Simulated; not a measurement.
Start of a relaxation of (SrVO3)2/(NaNbO3)3 cubic perovskite (001) superlattice on SrVO3 (NaNbO3 held in this type, which need not be the stable form; untilted, as the cell's symmetry holds it, where a distortion can lie lower):

```
CELL_PARAMETERS angstrom
      3.85821     0.00000     0.00000
      0.00000     3.85821     0.00000
      0.00000     0.00000    20.00289
ATOMIC_POSITIONS crystal
  Sr 0.00000 0.00000 0.00000
  O  0.50000 0.50000 0.00000
  V  0.50000 0.50000 0.09644
  O  0.50000 0.00000 0.09644
  O  0.00000 0.50000 0.09644
  Sr 0.00000 0.00000 0.19288
  O  0.50000 0.50000 0.19288
  V  0.50000 0.50000 0.28932
  O  0.50000 0.00000 0.28932
  O  0.00000 0.50000 0.28932
  Na 0.00000 0.00000 0.38873
  O  0.50000 0.50000 0.38873
  Nb 0.50000 0.50000 0.49110
  O  0.50000 0.00000 0.49110
  O  0.00000 0.50000 0.49110
  Na 0.00000 0.00000 0.59348
  O  0.50000 0.50000 0.59348
  Nb 0.50000 0.50000 0.69585
  O  0.50000 0.00000 0.69585
  O  0.00000 0.50000 0.69585
  Na 0.00000 0.00000 0.79822
  O  0.50000 0.50000 0.79822
  Nb 0.50000 0.50000 0.90059
  O  0.50000 0.00000 0.90059
  O  0.00000 0.50000 0.90059
```

The numbers are results of PBE (plane waves to 420 eV, PAW), not measurements. Scalar-relativistic, without spin–orbit coupling; the runs are not spin-polarised. Its k-point mesh 10×10×2, Fermi–Dirac width 0.05 eV.

Held fixed: cell quantities a, b, angles; free forces relaxed under 0.02 eV/Å.

Question: What does it relax into, and how much energy is released?

Answer: The energy falls by 0.979 eV, and the end has space group P4mm, which the start had and the run cannot lower.

```
CELL_PARAMETERS angstrom
      3.85821     0.00000     0.00000
      0.00000     3.85821     0.00000
      0.00000     0.00000    20.45571
ATOMIC_POSITIONS crystal
  Sr 0.00000 0.00000 0.00642
  O  0.50000 0.50000 0.00862
  V  0.50000 0.50000 0.10029
  O  0.50000 0.00000 0.10175
  O  0.00000 0.50000 0.10175
  Sr 0.00000 0.00000 0.19549
  O  0.50000 0.50000 0.19536
  V  0.50000 0.50000 0.28733
  O  0.50000 0.00000 0.28930
  O  0.00000 0.50000 0.28930
  Na 0.00000 0.00000 0.36853
  O  0.50000 0.50000 0.38963
  Nb 0.50000 0.50000 0.47969
  O  0.50000 0.00000 0.49512
  O  0.00000 0.50000 0.49512
  Na 0.00000 0.00000 0.57379
  O  0.50000 0.50000 0.59637
  Nb 0.50000 0.50000 0.68583
  O  0.50000 0.00000 0.70254
  O  0.00000 0.50000 0.70254
  Na 0.00000 0.00000 0.78002
  O  0.50000 0.50000 0.80487
  Nb 0.50000 0.50000 0.89441
  O  0.50000 0.00000 0.91123
  O  0.00000 0.50000 0.91123
```
